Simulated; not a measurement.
N on the As site in zinc-blende BAs. All values below come from PBE, PAW (plane waves to 420 eV).

The input as run:

Input:
```yaml
crystal:
  lattice:
    - [9.618975, 0.0, 0.0]
    - [0.0, 0.0, -9.618975]
    - [0.0, 9.618975, 0.0]
  atoms:
    - { symbol: B, position: [0.001689221, -0.0052598346, -0.0028964133] }
    - { symbol: B, position: [-0.0060294934, 0.2513925754, 0.2492161119] }
    - { symbol: B, position: [0.2549803962, -0.0031949748, 0.2519739117] }
    - { symbol: B, position: [0.2527551661, 0.2530161277, -0.0047138701] }
    - { symbol: N, position: [0.129123172, 0.1296261268, 0.3742880016] }
    - { symbol: As, position: [0.1228477613, 0.3700360695, 0.1281041585] }
    - { symbol: As, position: [0.3733388658, 0.1264094372, 0.130844883] }
    - { symbol: As, position: [0.3719465873, 0.3696454084, 0.3740441977] }
    - { symbol: B, position: [-0.0055059812, -0.0029006725, 0.499577143] }
    - { symbol: B, position: [0.0017220056, 0.2511843804, 0.7441228853] }
    - { symbol: B, position: [0.2453814618, 0.0041884219, 0.7498135469] }
    - { symbol: B, position: [0.2552222271, 0.2534092259, 0.500118576] }
    - { symbol: As, position: [0.1255361427, 0.1257323969, 0.8752271298] }
    - { symbol: As, position: [0.1283574877, 0.3734363813, 0.6199809453] }
    - { symbol: As, position: [0.3773596591, 0.125317436, 0.6192346049] }
    - { symbol: As, position: [0.3754235965, 0.3744727871, 0.8743534286] }
    - { symbol: B, position: [-0.0003458302, 0.4993422721, 0.0005685399] }
    - { symbol: B, position: [-0.0012693444, 0.7541741299, 0.2544580199] }
    - { symbol: B, position: [0.2500757729, 0.495657987, 0.2544776913] }
    - { symbol: B, position: [0.2504059569, 0.7492098679, -0.0002938235] }
    - { symbol: As, position: [0.1259278675, 0.6248809095, 0.3750179314] }
    - { symbol: As, position: [0.1289927245, 0.8794654267, 0.1267397281] }
    - { symbol: As, position: [0.3752263995, 0.6244399112, 0.124285517] }
    - { symbol: As, position: [0.3794684398, 0.8781414497, 0.3780121216] }
    - { symbol: B, position: [0.0060826953, 0.5012635722, 0.499440768] }
    - { symbol: B, position: [0.0003477616, 0.7508483562, 0.749813464] }
    - { symbol: B, position: [0.2500305507, 0.4991632453, 0.7495824472] }
    - { symbol: B, position: [0.2505788141, 0.7520269722, 0.505870681] }
    - { symbol: As, position: [0.1246401983, 0.6241529918, 0.8751690029] }
    - { symbol: As, position: [0.1290774068, 0.8730709933, 0.62930839] }
    - { symbol: As, position: [0.3746141075, 0.6258307374, 0.6248092006] }
    - { symbol: As, position: [0.3741761048, 0.8751924932, 0.8753994811] }
    - { symbol: B, position: [0.4998969517, 0.0008173751, -0.0004435325] }
    - { symbol: B, position: [0.4986343381, 0.251043746, 0.2440038263] }
    - { symbol: B, position: [0.749486669, 0.0050238004, 0.246338517] }
    - { symbol: B, position: [0.749747469, 0.2508274744, -0.0003563092] }
    - { symbol: As, position: [0.6241937575, 0.1247110162, 0.3753767009] }
    - { symbol: As, position: [0.6244405766, 0.3757272346, 0.1248166498] }
    - { symbol: As, position: [0.8781264282, 0.1199991864, 0.1270312185] }
    - { symbol: As, position: [0.8706949197, 0.3790304609, 0.377032291] }
    - { symbol: B, position: [0.4986182887, -0.0031186829, 0.5052223776] }
    - { symbol: B, position: [0.500195103, 0.2503563733, 0.7508428374] }
    - { symbol: B, position: [0.7496670881, -0.0005918528, 0.7506436786] }
    - { symbol: B, position: [0.7540286919, 0.2542136912, 0.4977812198] }
    - { symbol: As, position: [0.6254604715, 0.1253205797, 0.8742512431] }
    - { symbol: As, position: [0.6256425364, 0.3755945521, 0.6246697018] }
    - { symbol: As, position: [0.8706253935, 0.1234764087, 0.6291773227] }
    - { symbol: As, position: [0.8759188227, 0.3748592006, 0.8748933111] }
    - { symbol: B, position: [0.5000929933, 0.5008081154, -0.0004623244] }
    - { symbol: B, position: [0.499749805, 0.7491640186, 0.2503376087] }
    - { symbol: B, position: [0.7494190555, 0.4997384805, 0.2493147605] }
    - { symbol: B, position: [0.7496053739, 0.7504072545, -0.0007442151] }
    - { symbol: As, position: [0.6242839728, 0.625249814, 0.375548033] }
    - { symbol: As, position: [0.6255955013, 0.8756651305, 0.1247199613] }
    - { symbol: As, position: [0.8741563555, 0.6250454743, 0.1254020424] }
    - { symbol: As, position: [0.8690678463, 0.8750520202, 0.3769275331] }
    - { symbol: B, position: [0.5003580847, 0.4995545695, 0.5007408165] }
    - { symbol: B, position: [0.4993572867, 0.7493656982, 0.7497550042] }
    - { symbol: B, position: [0.7507097704, 0.500505543, 0.7503407261] }
    - { symbol: B, position: [0.7493348373, 0.7495327122, 0.4995367045] }
    - { symbol: As, position: [0.625229311, 0.6258369173, 0.8753498972] }
    - { symbol: As, position: [0.6255287483, 0.8742444884, 0.6248416663] }
    - { symbol: As, position: [0.8746205573, 0.6258331275, 0.6251932972] }
    - { symbol: As, position: [0.874620631, 0.8741558466, 0.874862427] }
  host:
    repeats: [2, 2, 2]
    atoms:
      - { symbol: B, position: [0.0, 0.0, 0.0] }
      - { symbol: B, position: [0.0, 0.5, 0.5] }
      - { symbol: B, position: [0.5, 0.0, 0.5] }
      - { symbol: B, position: [0.5, 0.5, 0.0] }
      - { symbol: As, position: [0.25, 0.25, 0.75] }
      - { symbol: As, position: [0.25, 0.75, 0.25] }
      - { symbol: As, position: [0.75, 0.25, 0.25] }
      - { symbol: As, position: [0.75, 0.75, 0.75] }
basis:
  ecutwfc: 420
  ecutrho_ratio: 4
  xc_grid: 2
kpoints:
  mp_grid: { grid: [2, 2, 2], shift: [0.5, 0.5, 0.5] }
hamiltonian:
  xc: pbe
  dispersion: none
  pseudopotentials: { kind: paw }
scf:
  n_extra_bands: 22
  occupations: { method: fermi_dirac, width: 0.01 }
relax:
  f_tol: 0.02
  max_steps: 90
checkpoint:
  write: qp0m0.run
  write_every: 1000
output:
  forces: true
```

Output (later SCF tables left out, long numbers rounded):

```
Relaxation: its limit of steps is 90 (relax.max_steps)
WARN dft: RAYON_NUM_THREADS=4 ignored (pool sized by the plan → 4); use --threads N
Pseudopotentials: kind: paw
Pseudopotential: B, paw, valence charge 3
Pseudopotential: N, paw, valence charge 5
Pseudopotential: As, paw, valence charge 15
Functional definition: PBE
Crystal: 64 atoms, lattice volume = 889.993 Å³
Basis set: ecut = 420 eV, 17365 PW (Γ), exchange–correlation on 144×144×144 points (8 copies of the dense FFT grid, shifted against one another)
Bands: 305, of which v1, the nominal top of the filled ones, is band 283 counted from 1 (282 counted from 0)
Symmetry: 1 space group operations
Space group: P1 (ITA 1), of the structure as read, at distance tolerance 9.6e-5 Å
k-points: 4 of 8 (time reversal used)
Initial density: superposition of atomic densities (neutral atoms: chi_scale 0, normalization atom), corrected by the library's trained network
Initial wavefunctions: pseudopotential atomic-orbital guess
Eigensolver: davidson
Functional: x = pbe(κ = 0.804, μ = 0.219515), c = pbe(β = 0.066725)
SCF iter   1: F=—  HF=-155910.714804 eV  |F-HF|=—  |Δ(HF+E_count)|=         —  Δρ=1.33e-3  dr2=3.78e-2  ethr=1.77e-3  ⟨swp⟩=6.0  Hψ=4900  notcnv=0  defer=5
all-band conjugate gradients solve this SCF's bands
preconditioner: auto → Resta (q_TF=auto, 2.530 Å⁻¹)
SCF iter   2: F=—  HF=-155910.707098 eV  |F-HF|=—  |Δ(HF+E_count)|=   7.71e-3  Δρ=7.31e-4  dr2=6.13e-3  ethr=6.67e-6  ⟨swp⟩=3.0  Hψ=1683  notcnv=0  defer=60
SCF iter   3: F=—  HF=-155910.709379 eV  |F-HF|=—  |Δ(HF+E_count)|=   2.28e-3  Δρ=5.11e-4  dr2=3.41e-3  ethr=1.08e-6  ⟨swp⟩=2.0  Hψ=1688  notcnv=0  defer=60
SCF iter   4: F=—  HF=-155910.709437 eV  |F-HF|=—  |Δ(HF+E_count)|=   5.78e-5  Δρ=1.75e-4  dr2=2.96e-4  ethr=6.02e-7  ⟨swp⟩=2.0  Hψ=1648  notcnv=0  defer=60
SCF iter   5: F=—  HF=-155910.709620 eV  |F-HF|=—  |Δ(HF+E_count)|=   1.83e-4  Δρ=4.17e-5  dr2=1.95e-5  ethr=5.23e-8  ⟨swp⟩=2.0  Hψ=1672  notcnv=0  defer=60
SCF iter   6: F=-155910.709634 eV  HF=-155910.709631 eV  |F-HF|=3.41e-6  |Δ(HF+E_count)|=   1.09e-5  Δρ=2.01e-5  dr2=3.52e-6  ethr=1.77e-9  ⟨swp⟩=4.0  Hψ=3525  notcnv=0
SCF 1 converged in 6 iterations: F = -155910.709634 eV  dr2 = 3.52e-6
relax step   1: F+E_penalty+E_count = -155910.70963435 eV  Δ(F+E_penalty+E_count) = +0.000e0 eV  max|allowed force component| = 1.914e0 eV/Å  Δτ_max = 0.0000 Å  (6 SCF iters, dr2 threshold 1.00e-5 eV, accepted)
relax step   2: F+E_penalty+E_count = -155912.82429137 eV  Δ(F+E_penalty+E_count) = -2.115e0 eV  max|allowed force component| = 1.238e0 eV/Å  Δτ_max = 0.1983 Å  (6 SCF iters, dr2 threshold 1.00e-4 eV, accepted)
relax step   3: F+E_penalty+E_count = -155913.56619941 eV  Δ(F+E_penalty+E_count) = -7.419e-1 eV  max|allowed force component| = 5.675e-1 eV/Å  Δτ_max = 0.1237 Å  (5 SCF iters, dr2 threshold 9.58e-5 eV, accepted)
relax step   4: F+E_penalty+E_count = -155913.75522185 eV  Δ(F+E_penalty+E_count) = -1.890e-1 eV  max|allowed force component| = 2.208e-1 eV/Å  Δτ_max = 0.0697 Å  (5 SCF iters, dr2 threshold 6.77e-5 eV, accepted)
relax step   5: F+E_penalty+E_count = -155913.77956966 eV  Δ(F+E_penalty+E_count) = -2.435e-2 eV  max|allowed force component| = 1.422e-2 eV/Å  Δτ_max = 0.0316 Å  (5 SCF iters, dr2 threshold 7.37e-6 eV, accepted)
relax step   6: F+E_penalty+E_count = -155913.77957000 eV  Δ(F+E_penalty+E_count) = -3.396e-7 eV  max|allowed force component| = 1.432e-2 eV/Å  Δτ_max = 0.0000 Å  (3 SCF iters, accepted)
SCF converged after 3 iterations
Stability not checked: this state was not tested for a lower state beside it, because too few of the mixer's solves of this state at the end of the SCF gave a …
Free energy (F): -155913.779570 eV
Harris-Foulkes:  -155913.779570 eV  (|F-HF|=1.71e-8)
Internal energy: -155913.779570 eV  (E = F + TS)
E sigma→0 (E₀):  -155913.779570 eV
Fermi energy:    11.146037 eV
--- Per-component energies (eV) ---
  E_band       = -6760.079578
  E_kinetic    = 4836.221312
  E_local      = -53798.026566  (includes V_loc(G=0)·N_el)
  E_nonlocal   = -20338.835466
  E_hartree    = 29629.770855
  E_xc         = -3525.864141
  E_vxc        = -3734.778131  (∫ρ·V_xc dr)
  E_paw        = -59577.086897  (= ΣΔE_a)
  E_vpaw       = 7015.786646  (= ΣTr[D̂ρ^β])
  E_aug_tail   = 0.000260  (compensation charges beyond the density's cutoff)
  E_ewald      = -53139.958926
  E_smearing   = -0.000000  (= −TS)
  E_closure    = 0.000000  (closes the sum)
  Σ components = -155913.779570   (vs F -155913.779570, Δ=0.00e0)
  [band-id]    e_kinetic+e_local+e_nonlocal+2·e_hartree+e_vxc+e_vpaw+e_augmentation_tail = -6760.090237   (vs E_band -6760.079578, Δ=-1.07e-2)
--- Forces (eV/Å), atoms counted from 1 ---
  atom   1  B     -0.00472267    -0.00148463     0.00458771
  atom   2  B     -0.00058209     0.00189724     0.00255843
  atom   3  B     -0.00254041     0.00176788    -0.00083650
  atom   4  B      0.00492280    -0.00129251    -0.00434978
  atom   5  N      0.00713658    -0.00198189    -0.00246596
  atom   6  As     0.01431930     0.00852804     0.00873091
  atom   7  As    -0.00861467     0.00865681    -0.01400427
  atom   8  As    -0.00827842    -0.01404501     0.00878908
  atom   9  B     -0.00034613    -0.00058124    -0.00050796
  atom  10  B     -0.00458367     0.00141574    -0.00470523
  atom  11  B      0.00473686     0.00147526     0.00460853
  atom  12  B     -0.00302237    -0.00098965     0.00102912
  atom  13  As    -0.00000714     0.00014753    -0.00003119
  atom  14  As    -0.01286955    -0.00910747     0.00900795
  atom  15  As    -0.00881911    -0.00931869     0.01356041
  atom  16  As     0.00105529     0.00032508    -0.00108776
  atom  17  B     -0.00842352     0.01207781     0.01198475
  atom  18  B     -0.00462020    -0.00456561     0.00157046
  atom  19  B      0.00471055    -0.00420723    -0.00097929
  atom  20  B      0.00790936     0.01211239    -0.01198847
  atom  21  As     0.00022094    -0.00003034     0.00004967
  atom  22  As    -0.01267839     0.00898727    -0.00899854
  atom  23  As     0.00101782    -0.00083747     0.00037382
  atom  24  As    -0.00878273     0.01366653    -0.00893212
  atom  25  B     -0.00455981     0.00449997    -0.00145217
  atom  26  B     -0.00809963    -0.01211117    -0.01197619
  atom  27  B      0.00791703    -0.01218838     0.01206444
  atom  28  B      0.00498839     0.00476860     0.00149333
  atom  29  As     0.00086470    -0.00003350    -0.00007730
  atom  30  As     0.01382132    -0.00874394    -0.00873208
  atom  31  As     0.00090604     0.00102559    -0.00029491
  atom  32  As     0.00076878    -0.00033682     0.00106822
  atom  33  B     -0.01208836     0.01224265     0.00836258
  atom  34  B      0.00105301    -0.00453402    -0.00431601
  atom  35  B     -0.00190796    -0.00504669     0.00461067
  atom  36  B      0.01189274     0.01232606    -0.00769288
  atom  37  As    -0.00016906     0.00031508     0.00012901
  atom  38  As    -0.00043101    -0.00095858    -0.00108844
  atom  39  As     0.00891567     0.00879121     0.01273141
  atom  40  As     0.00888973     0.01310695     0.00899542
  atom  41  B      0.00131603     0.00448454     0.00470943
  atom  42  B     -0.01198178    -0.01207564    -0.00821911
  atom  43  B      0.01190643    -0.01224564     0.00783518
  atom  44  B     -0.00202781     0.00475312    -0.00505259
  atom  45  As     0.00001597    -0.00016952    -0.00024051
  atom  46  As     0.00019192     0.00085526    -0.00072263
  atom  47  As     0.00842103    -0.00921184    -0.01315784
  atom  48  As    -0.00130646    -0.00017150    -0.00056774
  atom  49  B      0.00065349    -0.00059634    -0.00049495
  atom  50  B     -0.01208846    -0.00794705    -0.01225146
  atom  51  B      0.01186537    -0.00752133     0.01211379
  atom  52  B     -0.00070131    -0.00065460     0.00055123
  atom  53  As    -0.00008901     0.00000957    -0.00009264
  atom  54  As     0.00012989    -0.00062522     0.00102865
  atom  55  As    -0.00129089    -0.00057469    -0.00024829
  atom  56  As     0.00831224    -0.01295723    -0.00908407
  atom  57  B     -0.01219227     0.00854416     0.01220721
  atom  58  B      0.00068239     0.00035740     0.00055346
  atom  59  B     -0.00073729     0.00053072    -0.00066047
  atom  60  B      0.01197811     0.00786581    -0.01209747
  atom  61  As    -0.00011392    -0.00005162    -0.00002047
  atom  62  As    -0.00016104     0.00081891     0.00099861
  atom  63  As    -0.00138619     0.00082822     0.00018837
  atom  64  As    -0.00129697     0.00001552     0.00093567
  max |Σ_I F_I| component: 5.07e-7 eV/Å
--- Band table ---
  band table: none
--- Relaxed structure (6 steps of the walk, 6 accepted, 0 SCFs on fresh bases) ---
  F+E_penalty+E_count = -155913.77957000 eV   max|allowed force component| = 1.432e-2 eV/Å
  atoms:
    - { symbol: B, position: [-0.000173, -0.000149, 0.000179] }
    - { symbol: B, position: [0.021186, 0.229133, 0.271183] }
    - { symbol: B, position: [0.229100, 0.021205, 0.271178] }
    - { symbol: B, position: [0.250460, 0.250491, 0.000180] }
    - { symbol: N, position: [0.125093, 0.125151, 0.375154] }
    - { symbol: As, position: [0.126888, 0.369630, 0.130681] }
    - { symbol: As, position: [0.369602, 0.126916, 0.130682] }
    - { symbol: As, position: [0.369599, 0.369628, 0.373393] }
    - { symbol: B, position: [0.021193, 0.021220, 0.479088] }
    - { symbol: B, position: [-0.000173, 0.250488, 0.750102] }
    - { symbol: B, position: [0.250464, -0.000152, 0.750100] }
    - { symbol: B, position: [0.229105, 0.229122, 0.479105] }
    - { symbol: As, position: [0.125146, 0.125169, 0.875139] }
    - { symbol: As, position: [0.123396, 0.369632, 0.619605] }
    - { symbol: As, position: [0.369608, 0.123420, 0.619605] }
    - { symbol: As, position: [0.374887, 0.374912, 0.874716] }
    - { symbol: B, position: [-0.000284, 0.497545, 0.002762] }
    - { symbol: B, position: [-0.000175, 0.750207, 0.249817] }
    - { symbol: B, position: [0.250462, 0.500134, 0.249817] }
    - { symbol: B, position: [0.250578, 0.752792, 0.002759] }
    - { symbol: As, position: [0.125143, 0.625170, 0.375138] }
    - { symbol: As, position: [0.123394, 0.880704, 0.130674] }
    - { symbol: As, position: [0.374888, 0.625594, 0.125393] }
    - { symbol: As, position: [0.369607, 0.880707, 0.376885] }
    - { symbol: B, position: [-0.000174, 0.500130, 0.500460] }
    - { symbol: B, position: [-0.000286, 0.752795, 0.747515] }
    - { symbol: B, position: [0.250579, 0.497547, 0.747517] }
    - { symbol: B, position: [0.250461, 0.750209, 0.500457] }
    - { symbol: As, position: [0.125142, 0.625170, 0.875138] }
    - { symbol: As, position: [0.126891, 0.880711, 0.619598] }
    - { symbol: As, position: [0.374888, 0.624746, 0.624880] }
    - { symbol: As, position: [0.374890, 0.875427, 0.875563] }
    - { symbol: B, position: [0.497522, -0.000260, 0.002763] }
    - { symbol: B, position: [0.500107, 0.250491, 0.249820] }
    - { symbol: B, position: [0.750189, -0.000152, 0.249823] }
    - { symbol: B, position: [0.752771, 0.250604, 0.002759] }
    - { symbol: As, position: [0.625149, 0.125170, 0.375138] }
    - { symbol: As, position: [0.625570, 0.374912, 0.125394] }
    - { symbol: As, position: [0.880683, 0.123420, 0.130677] }
    - { symbol: As, position: [0.880682, 0.369635, 0.376888] }
    - { symbol: B, position: [0.500108, -0.000149, 0.500459] }
    - { symbol: B, position: [0.497523, 0.250602, 0.747517] }
    - { symbol: B, position: [0.752771, -0.000265, 0.747519] }
    - { symbol: B, position: [0.750191, 0.250485, 0.500460] }
    - { symbol: As, position: [0.625146, 0.125169, 0.875140] }
    - { symbol: As, position: [0.624724, 0.374913, 0.624881] }
    - { symbol: As, position: [0.880688, 0.126916, 0.619605] }
    - { symbol: As, position: [0.875406, 0.374915, 0.875562] }
    - { symbol: B, position: [0.500255, 0.500279, 2.87261e-05] }
    - { symbol: B, position: [0.497524, 0.752791, 0.249702] }
    - { symbol: B, position: [0.752771, 0.497547, 0.249700] }
    - { symbol: B, position: [0.750039, 0.750060, 2.83451e-05] }
    - { symbol: As, position: [0.625148, 0.625168, 0.375135] }
    - { symbol: As, position: [0.624725, 0.875428, 0.125394] }
    - { symbol: As, position: [0.875406, 0.624746, 0.125391] }
    - { symbol: As, position: [0.880688, 0.880704, 0.373391] }
    - { symbol: B, position: [0.497523, 0.497546, 0.500567] }
    - { symbol: B, position: [0.500255, 0.750059, 0.750250] }
    - { symbol: B, position: [0.750039, 0.500279, 0.750248] }
    - { symbol: B, position: [0.752771, 0.752791, 0.500572] }
    - { symbol: As, position: [0.625147, 0.625169, 0.875139] }
    - { symbol: As, position: [0.625570, 0.875426, 0.624883] }
    - { symbol: As, position: [0.875406, 0.625593, 0.624883] }
    - { symbol: As, position: [0.875406, 0.875426, 0.874718] }
```
